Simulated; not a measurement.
# alpha quartz: the defect Mo_Si

All values below come from PBE, PAW (plane waves to 420 eV). A supercell of 72 sites (2×2×2 repeats of a cell of 9 atoms) was used; the energies come from a 2×2×2 Γ-centred sampling of its zone. Site at the start: the Si site. Finite-size correction: monopole term and site-potential alignment. Dielectric constants: PBE linear response of the host. Host gap at this level: 5.68 eV. These values are not converged in cell size to better than tenths of an eV. Levels are measured in PBE's own, too narrow, gap. Spin–orbit coupling is left out. Each state is the lowest found from its start.

Formation energies E_f are given with the Fermi level at the valence-band maximum. Chemical conditions: Si-rich (Δμ(Si) = 0.00 eV, Δμ(Mo) = -1.49 eV, bounded by tetragonal MoSi2; only phases computed here count, gases as isolated molecules at 0 K). Reference phases: Mo: bcc Mo, Si: silicon.

Charges with a result: +2, +1, 0, −1. Others weren't obtained, and one of them could lie lower, also by skipping a charge.

```csv
charge,moment (μB),point group,largest move off a lattice site (Å),image correction with alignment (eV),"E_f, Si-rich (eV)",above the lowest spin state (eV)
+2,not spin-polarised,C2,0.27,2.01,2.67,0.00
+1,1.0,C2,0.35,0.62,3.84,0.00
0,2.0,C2,0.37,0.00,6.54,0.00
0,not spin-polarised,C2,0.59,0.00,6.97,0.43
−1,1.0,C2,0.60,0.18,11.70,0.00
−1,3.0,C2,0.55,0.18,11.73,0.03
```

Point groups are those of the whole cell at tolerances of 0.03 and 0.1 Å ("near" where only the looser one holds); none is given for unsettled states.

Transition levels above the valence-band maximum: ε(+2/+1) = 1.18 eV; ε(+1/0) = 2.70 eV; ε(0/−1) = 5.16 eV. On the lower envelope of the bound states, inside the gap: (+2/+1) at 1.18 eV; (+1/0) at 2.70 eV; (0/−1) at 5.16 eV.

Flagged in the runs: a doubtful potential alignment, a host whose relaxation on this sampling wasn't shown to rest, a strain field that reaches the edge of the cell.

All states together cost roughly 6 core-hours.
